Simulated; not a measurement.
Consider ZrO2 (space group P4_2/nmc, No. 137; a = 3.584 Å, c = 5.177 Å).

Modification: a hydrostatic pressure of 30 GPa.

Levels (PAW): PBEsol (420 eV, without spin-orbit coupling); r2SCAN (500 eV, no spin-orbit coupling); HSE06 (420 eV, scalar-relativistic without spin-orbit coupling).

At the geometry relaxed with PBEsol, these levels gave the following band gaps, in shuffled order: (a) 5.48 eV, (b) 3.73 eV, (c) 4.37 eV.

Task: Match each gap to its level.

Result: (a) HSE06; (b) PBEsol; (c) r2SCAN.

Single points use the geometry relaxed with PBEsol. The hybrid gap comes from the SCF mesh plus the semilocal run's edge points and a few special points and is an upper bound. Load acts through the strain it causes; cell and atoms are relaxed under it. No phonon test of stability was made. No other phases were tried under pressure. This is not the structure that ZrO2 has at room temperature and ambient pressure.
